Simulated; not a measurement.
The complex Ru vacancy + Sc on the Ru site in hcp Ru (the Ru site; Ru 2.72 Å away) and its isolated parts, neutral cells.

The numbers are results of PBE, PAW (plane waves to 420 eV), not measurements. Details: 48-site cell; 4×4×4 shifted k-points; finite-size errors of tenths of an eV; the relaxation kept the symmetry of the starting site; flagged in the runs: for some of the defects a host that isn't quite at rest in this cell.

```tsv
defect	charge	E_f, elements as references (eV)
Ru vacancy	0	2.78
Sc on the Ru site	0	-0.09
Ru vacancy + Sc on the Ru site [started at the Ru site; Ru 2.72 Å away]	0	2.21
```

Binding energy, the parts less the complex: 2.78 + -0.09 − (2.21) = 0.48 eV, bound.
